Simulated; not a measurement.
Input and output of a relaxation of the atoms for TaP (Imm2, 4 atoms in the cell).

Method of the run: LDA (PW92), default PAW files made with PBE (plane waves).

The change in words: one atom moved by 0.15 angstrom; relax: default → atoms; relax.f_tol: default → 0.02 eV/Å. Reference geometry:
```
CELL_PARAMETERS angstrom
     -1.65751     1.65751     5.68359
      1.65751    -1.65751     5.68359
      1.65751     1.65751    -5.68359
ATOMIC_POSITIONS crystal
  Ta 0.74958 0.24958 0.50000
  Ta 0.99958 0.99958 0.00000
  P  0.16642 0.66642 0.50000
  P  0.41642 0.41642 0.00000
```

Reference input (self-consistent single point, DFT, LDA (PW92), plane waves, default PAW files made with PBE): basis.ecutwfc = 420 eV; kpoints.mp_grid.grid = 12 12 12; hamiltonian.xc = lda; hamiltonian.pseudopotentials = {kind: paw} (the program's default PAW files); scf.occupations.method = fermi_dirac; scf.occupations.width = 0.1 eV. This run's input differs from it in these lines:

```diff
@@ -6,3 +6,3 @@
   atoms:
-    - { symbol: Ta, position_ang: [0.00000000, 1.65751300, 2.83702228] }
+    - { symbol: Ta, position_ang: [0.00000000, 1.65751300, 2.98702367] }
     - { symbol: Ta, position_ang: [0.00000000, -0.00000000, 11.36241178] }
@@ -19,2 +19,4 @@
   occupations: { method: fermi_dirac, width: 0.1 }
+relax:
+  f_tol: 0.02
 output:
```

Output (repeated stretches shortened):

```
   [... SCF lines of the steps left out ...]
relax step   1: F+E_penalty+E_count = -20821.10358888 eV  Δ(F+E_penalty+E_count) = +0.000e0 eV  max|allowed force component| = 2.777e0 eV/Å  Δτ_max = 0.0000 Å  (6 SCF iters, dr2 threshold 1.00e-5 eV, accepted)
relax step   2: F+E_penalty+E_count = -20821.21030309 eV  Δ(F+E_penalty+E_count) = -1.067e-1 eV  max|allowed force component| = 1.255e0 eV/Å  Δτ_max = 0.1710 Å  (6 SCF iters, dr2 threshold 1.00e-4 eV, accepted)
relax step   3: F+E_penalty+E_count = -20821.30869825 eV  Δ(F+E_penalty+E_count) = -9.840e-2 eV  max|allowed force component| = 1.947e-2 eV/Å  Δτ_max = 0.0596 Å  (5 SCF iters, dr2 threshold 9.84e-5 eV, accepted)
relax step   4: F+E_penalty+E_count = -20821.30870141 eV  Δ(F+E_penalty+E_count) = -3.165e-6 eV  max|allowed force component| = 1.901e-2 eV/Å  Δτ_max = 0.0000 Å  (4 SCF iters, accepted)
the relaxation is at rest under the 4 symmetry operations that the run kept from its start: a minimum is not shown …
Stability not checked: this state was not tested for a lower state beside it, because too few of the mixer's solves of this state at the end of the SCF gave a …
Free energy (F): -20821.308701 eV
Internal energy: -20821.290070 eV  (E = F + TS)
E sigma→0 (E₀):  -20821.299386 eV
Entropy (-TS):   -0.018632 eV (-4.658 meV/atom)
Fermi energy:    15.839139 eV
--- Forces (eV/Å), atoms counted from 1 ---
  atom   1  Ta     0.00000000     0.00000000     0.01901423
   [... lines left out ...]
  F+E_penalty+E_count = -20821.30870141 eV   max|allowed force component| = 1.901e-2 eV/Å
  atoms:
    - { symbol: Ta, position: [0.7527704460013851, 0.252770446001385, 0.5000000000000001] }
    - { symbol: Ta, position: [1.0028247943282447, 1.0028247943282447, 0.0] }
    - { symbol: P, position: [0.16981178891908486, 0.6698117889190848, 0.5] }
    - { symbol: P, position: [0.4197889700073893, 0.4197889700073893, 0.0] }
```

The run converged.  The full log also holds: “iter 5 did not close the SCF: its close was put off for the readings that it lacked (scf_convergence_deferred on its scf_iter line)”.

Summary of the result:
* **Free energy E − TS (on the zero of these files)**: -20821.3087 eV
* **Fermi level (on the code's own zero)**: 15.84 eV
* **Pressure**: -6.08 GPa
* **Largest force (vector length)**: 0.019 eV/Å
* **Relaxation steps**: 4

The starting cell comes from a database of computed structures (which also holds hypothetical and non-ambient phases and stackings), without a prior relaxation at this level. Its lattice was rescaled by up to half a per cent. For this run, on top of that: one atom moved by 0.15 angstrom. Spin polarisation is off. The relaxation keeps the symmetry of its start, so its end need not be a minimum. The program's pressure includes its estimate of the finite-basis (Pulay) stress.

Cost on one core of a shared machine: roughly 2 min.

Keys are those of the program.
